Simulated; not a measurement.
## ScCuO2, response to strain

Start from ScCuO$_{2}$ (space group P6_3/mmc, No. 194; a = 3.203 Å, c = 11.284 Å). Axes: x lies along a and z along c of the hexagonal cell.

Strains are applied to the cell and any free atomic positions relax; under biaxial strain the out-of-plane vector relaxes too.

All numbers come from plane-wave PAW DFT at the PBEsol level (unnamed code 420 eV), spin-orbit coupling left out.

Computed cases, in order: the unstrained base; biaxial strain +0.75 %, plane normal [001], relaxed out of plane; biaxial strain +1.50 %, plane normal [001], relaxed out of plane; biaxial strain +2.25 %, plane normal [001], relaxed out of plane; biaxial strain +3.00 %, plane normal [001], relaxed out of plane.

Question: Between which two neighbouring cases does the gap turn between direct and indirect?

Answer: Between biaxial strain +1.50 %, plane normal [001], relaxed out of plane (2.36 eV, direct at M) and biaxial strain +2.25 %, plane normal [001], relaxed out of plane (2.36 eV, indirect, H → M). The whole series: the unstrained base: 2.33 eV, direct at M; biaxial strain +0.75 %, plane normal [001], relaxed out of plane: 2.35 eV, direct at M; biaxial strain +1.50 %, plane normal [001], relaxed out of plane: 2.36 eV, direct at M; biaxial strain +2.25 %, plane normal [001], relaxed out of plane: 2.36 eV, indirect, H → M; biaxial strain +3.00 %, plane normal [001], relaxed out of plane: 2.36 eV, indirect, H → M.

Whether these cells are dynamically stable was not tested. No Hubbard U is applied. All final runs are without spin polarisation.
